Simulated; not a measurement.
**A computed series for NaCl: response to strain**

Base system: NaCl in the rock salt structure (space group Fm-3m, No. 225; a = 5.601 Å). Axes: x, y, z lie along the cube axes.

Strains are applied to the cell and any free atomic positions relax.

Computed with Kohn–Sham DFT with the PBEsol functional, run with PAW and 420 eV plane waves, without spin-orbit coupling.

Notes on the quantities. energy relative to the base: free energy F.

| change | energy relative to the base | band gap | volume per atom |
|---|---|---|---|
| base | 0 meV/atom | 5.01 eV | 21.97 Å³ |
| tensor shear ε_xy = +0.86 % | +0.2 meV/atom | 4.98 eV | 21.97 Å³ |
| tensor shear ε_xy = +1.43 % | +0.7 meV/atom | 4.95 eV | 21.96 Å³ |
| tensor shear ε_xy = +0.29 % | 0.0 meV/atom | 5.00 eV | 21.97 Å³ |
| tensor shear ε_xy = +1.71 % | +1.0 meV/atom | 4.94 eV | 21.96 Å³ |
| tensor shear ε_xy = +2.00 % | +1.3 meV/atom | 4.93 eV | 21.96 Å³ |
| tensor shear ε_xy = +1.14 % | +0.4 meV/atom | 4.97 eV | 21.97 Å³ |
| tensor shear ε_xy = +0.57 % | +0.1 meV/atom | 4.99 eV | 21.97 Å³ |

No phonon test of stability was made.
